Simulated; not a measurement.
Most stable of the computed structures of the (111)B surface of zinc-blende GaSb (Sb plane on top) against the chemical potentials. Δμ(H) counts from half an H2 molecule at 0 K; Δμ(Ga) runs from -0.32 eV (Sb-rich) to 0 (Ga-rich), a span set by the bulk's formation energy. Candidates: Ga trimer, 2x2 (6 Ga–Sb bonds formed; 3 Ga–Ga bonds broke); 2x2 Sb adatom at H3; 2x2 Ga adatom at T1; 2x2 Ga adatom at H3; relaxed from the ideal Sb-terminated 1x1 (like top atoms buckled by 1.0 Å) [spin start, no net moment]; H on every top atom [spin start, no net moment]; 2x2 with 1 H on 4 top atoms; 2x2 Ga adatom at T4; 2x2 Sb vacancy; 2x2 with 3 H on 4 top atoms. Reservoirs: Ga: alpha gallium, Sb: rhombohedral Sb. These are constructed structures in small cells; real faces may alloy, dewet or reconstruct in larger ones, and not all known structures of the face are among them. Slabs of about 15 Å with all that they carry, Fermi-Dirac smearing of 0.025 eV. Bottom of the slabs: H caps. Relaxed from the named starts with such symmetry as they have, on meshes of like density; energies extrapolated to zero smearing; no spin-orbit coupling, no U. Spin-polarised runs, if any, are marked in brackets, and their order is one that fits the cell; the others ran without spin.

Method: PBE (plane waves to 420 eV, PAW).

```tsv
Δμ(H) (eV)	Δμ(Ga) = -0.32 eV	Δμ(Ga) = -0.24 eV	Δμ(Ga) = -0.16 eV	Δμ(Ga) = -0.08 eV	Δμ(Ga) = 0.00 eV
-2.0	2x2 Sb adatom at H3	2x2 Sb adatom at H3	…	2x2 Ga adatom at T4	2x2 Ga adatom at T4
-1.5	2x2 Sb adatom at H3	2x2 Sb adatom at H3	2x2 Ga adatom at T4	2x2 Ga adatom at T4	2x2 Ga adatom at T4
-1.0	2x2 Sb adatom at H3	2x2 Sb adatom at H3	2x2 Ga adatom at T4	2x2 Ga adatom at T4	2x2 Ga adatom at T4
-0.5	2x2 Sb adatom at H3	…	…	2x2 Ga adatom at T4	2x2 Ga adatom at T4
0.0	2x2 with 3 H on 4 top atoms	2x2 with 3 H on 4 top atoms	2x2 with 3 H on 4 top atoms	2x2 with 3 H on 4 top atoms	2x2 with 3 H on 4 top atoms
```

Question: Complete the blanks.

Answer: 
- -2.0, Δμ(Ga) = -0.16 eV: 2x2 Ga adatom at T4
- -0.5, Δμ(Ga) = -0.24 eV: 2x2 Sb adatom at H3
- -0.5, Δμ(Ga) = -0.16 eV: 2x2 Ga adatom at T4
